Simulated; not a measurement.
Start from MgSe in the rock salt structure (space group Fm-3m, No. 225; a = 5.450 Å).

Modification: a hydrostatic pressure of 1.8 GPa.

Levels (PAW): PBEsol (420 eV, spin-orbit coupling left out); r2SCAN (500 eV, no spin-orbit coupling); HSE06 (420 eV, scalar-relativistic without spin-orbit coupling).

At the geometry relaxed with PBEsol, these levels gave the following band gaps, in shuffled order: (a) 1.82 eV, (b) 2.55 eV, (c) 2.73 eV.

### Question
Match each gap to its level.

### Answer
(a) PBEsol; (b) r2SCAN; (c) HSE06.

Single points use the geometry relaxed with PBEsol. HSE06 gaps are upper bounds (no full band path). Load acts through the strain it causes; cell and atoms are relaxed under it. No phonon test of stability was made.
